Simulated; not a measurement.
How the enthalpy of formation of InSe (P6₃/mmc, No. 194; structure not from a measured cell) moves with the method

No measured value is used here.

```tsv
level (code)	value (eV/atom)
LDA	-0.475
PBE	-0.526
PBEsol	-0.482
PBE-D3(BJ)	-0.478
rVV10	-0.479
r²SCAN-D4	[?]
r²SCAN+rVV10	[?]
HSE06	-0.635
PBE0	[?]
```

Problem. What belongs in the gaps?

Solution. 
- r²SCAN-D4, value (eV/atom): -0.670
- r²SCAN+rVV10, value (eV/atom): -0.654
- PBE0, value (eV/atom): -0.662

Density-functional levels without +SOC have no spin–orbit coupling, which shifts binding energies of heavy elements. LDA: LDA has no dispersion term either, though it tends to give short spacings of layers, chains or molecules. LDA, PBE, PBEsol, PBE-D3(BJ), rVV10, r²SCAN-D4, r²SCAN+rVV10: the relaxation could not lower the start's symmetry, so the cell can be a saddle point above a distorted one. PBE, PBEsol, HSE06, PBE0: the cell comes from a level without a dispersion term, which matters for the spacing of layers, chains or molecules. HSE06, PBE0: exact exchange on metals, here the indium reference, is sensitive to the k mesh and can open a false gap. Values are at the level's own relaxed cell; for HSE06 and PBE0, InSe is at the r²SCAN cell, while the selenium reference was relaxed with the hybrid itself. The program's density-functional and Hartree–Fock values are scalar-relativistic unless marked +SOC, with PAW data made under PBE.
